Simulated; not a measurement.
## ZrO2, response to strain

Base system: ZrO2 (space group P2_1/c, No. 14).

```yaml
crystal:
  lattice:
    - [5.18987, 0.00000, 0.00000]
    - [0.00000, 5.24188, 0.00000]
    - [-0.90466, 0.00000, 5.30184]
  atoms:
    - { symbol: Zr, position: [0.27576, 0.04379, 0.21002] }
    - { symbol: Zr, position: [0.72424, 0.54379, 0.28998] }
    - { symbol: Zr, position: [0.72424, 0.95621, 0.78998] }
    - { symbol: Zr, position: [0.27576, 0.45621, 0.71002] }
    - { symbol: O, position: [0.06497, 0.32630, 0.35005] }
    - { symbol: O, position: [0.93503, 0.82630, 0.14995] }
    - { symbol: O, position: [0.93503, 0.67370, 0.64995] }
    - { symbol: O, position: [0.06497, 0.17370, 0.85005] }
    - { symbol: O, position: [0.45100, 0.75674, 0.47552] }
    - { symbol: O, position: [0.54900, 0.25674, 0.02448] }
    - { symbol: O, position: [0.54900, 0.24326, 0.52448] }
    - { symbol: O, position: [0.45100, 0.74326, 0.97552] }
```

Cartesian axes are those of the cell as printed.

Strains are applied to the cell and any free atomic positions relax; under biaxial strain the out-of-plane vector relaxes too; under stress the whole cell relaxes.

The values are results of PBE, PAW, 420 eV (no spin-orbit coupling), not measurements.

Notes on the quantities. energy relative to the base: free energy F.

| case | smallest direct gap | energy relative to the base | width of the top valence band |
|---|---|---|---|
| base | 3.71 eV | 0 meV/atom | 0.68 eV |
| biaxial strain −0.95 %, plane normal [001], relaxed out of plane | 3.78 eV | +2.5 meV/atom | 0.65 eV |
| biaxial strain −0.89 %, plane normal [001], relaxed out of plane | 3.78 eV | ? | 0.65 eV |
| biaxial strain −0.86 %, plane normal [001], relaxed out of plane | 3.77 eV | +2.0 meV/atom | 0.65 eV |
| uniaxial strain ε_xx = +2.93 % | 3.69 eV | +9.8 meV/atom | 0.76 eV |
| uniaxial strain ε_yy = +5.80 % | 3.77 eV | +39 meV/atom | 0.54 eV |
| uniaxial stress, 2 GPa compression along z | 3.68 eV | +0.8 meV/atom | 0.69 eV |
| uniaxial stress, 8 GPa tension along x | 3.64 eV | +11 meV/atom | 0.82 eV |

Complete the table.


- biaxial strain −0.89 %, plane normal [001], relaxed out of plane, energy relative to the base: +2.2 meV/atom

Beyond what the load breaks, stability against distortions was not tested.
